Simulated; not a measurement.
## Lattice constant a of rock-salt oxides and chalcogenides of divalent metals: LDA against PBE

unnamed code (plane waves, PAW); cells keep the symmetry of their structure type. The program is a plane-wave DFT code; potentials: the later of its two PAW sets. Static lattice, each level relaxed to under 0.1 GPa.

Here x stands for PBE a and y for LDA less PBE.

```csv
solid,PBE a (Å),LDA less PBE (Å)
MgO,4.254,-0.095
CaO,4.831,-0.123
SrO,5.195,-0.130
BaO,5.573,-0.139
CaS,5.712,-0.148
CaSe,5.958,-0.167
BaS,6.429,-0.157
SrTe,6.719,-0.193
BaTe,7.065,?
```

Fit y of the 8 rows that show it with a straight line. With u = x - 5.6, the rows have u = -1.3460, -0.7690, -0.4050, -0.0270, 0.1120, 0.3580, 0.8290, 1.1190. Means: u -0.016125, y -0.1440. About the means, the sum of products is -0.16220 and the sum of squares of u is 4.6459; the slope is their ratio. Least squares gives y = -0.1446 - 0.03491·u. Residuals (row less fit): 0.0026, -0.0052, 0.0005, 0.0047, 0.0005, -0.0099, 0.0165, -0.0093; standard error 0.0093 (degrees of freedom: 6). The slope is -0.0349 with a standard error of 0.0043.

### Question
Predict the withheld y at x = 7.065 from the fit, and compare with the calculation.

### Answer
u = 1.4650, so y = -0.1446 - 0.03491 × 1.4650 = -0.1957 Å. The calculation gives -0.198 Å, 0.0023 Å below the prediction (2.2 % of the range of y in the table). The row lies outside the fitted rows, so this is an extrapolation. From the scatter of the fitted rows alone, a prediction at this place has a standard error of 0.0117 Å, so the miss is 0.2 times that.

The rows are a random draw from the solids of this series computed here; series whose standard error about the line passes 12 to 30 % of the range of y, or with no trend, aren't shown in this form.
